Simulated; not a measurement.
Take GaN (space group P4_2/mnm, No. 136; a = 5.4704 Å, c = 3.1829 Å; a hypothetical phase, not in the database extracts checked) as the base.

Levels (PAW): PBEsol (420 eV, no spin-orbit coupling); HSE06 (420 eV, scalar-relativistic without spin-orbit coupling).

Its gap is 1.87 eV with PBEsol and 3.18 eV with HSE06.

The change: cell and atoms relaxed at a pressure of 5 GPa.

With PBEsol the gap becomes 2.03 eV.

If the HSE06 correction stayed the same, what would the HSE06 gap be, and what does the HSE06 run give?

A rigid correction of +1.31 eV gives 3.34 eV. The HSE06 run gives 3.36 eV, so the two effects roughly add.

Single points use the geometry relaxed with PBEsol. HSE06 gaps are upper bounds (no full band path). Load acts through the strain it causes; cell and atoms are relaxed under it. Whether these cells are dynamically stable was not tested. No other phases were tried under pressure.
